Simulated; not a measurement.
```yaml
crystal:
  lattice:
    - [4.06417, 0.00000, 0.00000]
    - [0.00000, 4.06417, 0.00000]
    - [0.00000, 0.00000, 34.32133]
  atoms:
    - { symbol: Mg, position: [0.00000, 0.00000, 0.00246] }
    - { symbol: S, position: [0.50000, 0.00000, 0.04364] }
    - { symbol: Mg, position: [0.50000, 0.50000, 0.08469] }
    - { symbol: S, position: [0.00000, 0.50000, 0.12566] }
    - { symbol: Mg, position: [0.00000, 0.00000, 0.16665] }
    - { symbol: S, position: [0.50000, 0.00000, 0.20764] }
    - { symbol: Mg, position: [0.50000, 0.50000, 0.24863] }
    - { symbol: S, position: [0.00000, 0.50000, 0.28962] }
    - { symbol: Mg, position: [0.00000, 0.00000, 0.33062] }
    - { symbol: S, position: [0.50000, 0.00000, 0.37160] }
    - { symbol: Mg, position: [0.50000, 0.50000, 0.41258] }
    - { symbol: S, position: [0.00000, 0.50000, 0.45362] }
    - { symbol: Mg, position: [0.00000, 0.00000, 0.49481] }
    - { symbol: Se, position: [0.50000, 0.00000, 0.54058] }
    - { symbol: Zn, position: [0.50000, 0.50000, 0.58220] }
    - { symbol: Se, position: [0.00000, 0.50000, 0.62381] }
    - { symbol: Zn, position: [0.00000, 0.00000, 0.66540] }
    - { symbol: Se, position: [0.50000, 0.00000, 0.70702] }
    - { symbol: Zn, position: [0.50000, 0.50000, 0.74863] }
    - { symbol: Se, position: [0.00000, 0.50000, 0.79024] }
    - { symbol: Zn, position: [0.00000, 0.00000, 0.83186] }
    - { symbol: Se, position: [0.50000, 0.00000, 0.87345] }
    - { symbol: Zn, position: [0.50000, 0.50000, 0.91507] }
    - { symbol: Se, position: [0.00000, 0.50000, 0.95669] }
```

Values marked by level come from PBE (plane waves to 420 eV, PAW); HSE06 (plane waves to 420 eV, PAW). Geometries and values that name no level are of the first. No spin–orbit coupling; PBE gaps are too small against experiment. Its k-point mesh 6×6×1, Fermi–Dirac width 0.01 eV. HSE06 ran on meshes of its own (5×5×4); its edges and gaps are taken over the mesh and over extra points off it, mostly where PBE has its edges.

### Question
This cell holds two materials in layers. Name them, and give its gap and band alignment.

### Answer
A (001) superlattice of 6 double layers of MgS and 6 of ZnSe (both in the zinc blende type), in-plane lattice that of GaAs; the first cation plane of ZnSe is replaced by that of MgS, so both interfaces are alike; the cell holds Mg7S6Se6Zn5 (MgS held in this type, which need not be the stable form). Offsets are the edge of ZnSe less that of MgS.
```
Quantity                                                                                Value
----------------------------------------------------------------------  ---------------------
strain of bulk MgS held on this lattice, in plane and along the normal  +0.87 %, then -1.25 %
PBE gap of the superlattice over the mesh and listed points off it                    1.59 eV
valence offset, ZnSe less MgS (PBE)                                                  +1.31 eV
valence offset, ZnSe less MgS (HSE06 edges on the PBE line-up)                       +1.40 eV
```
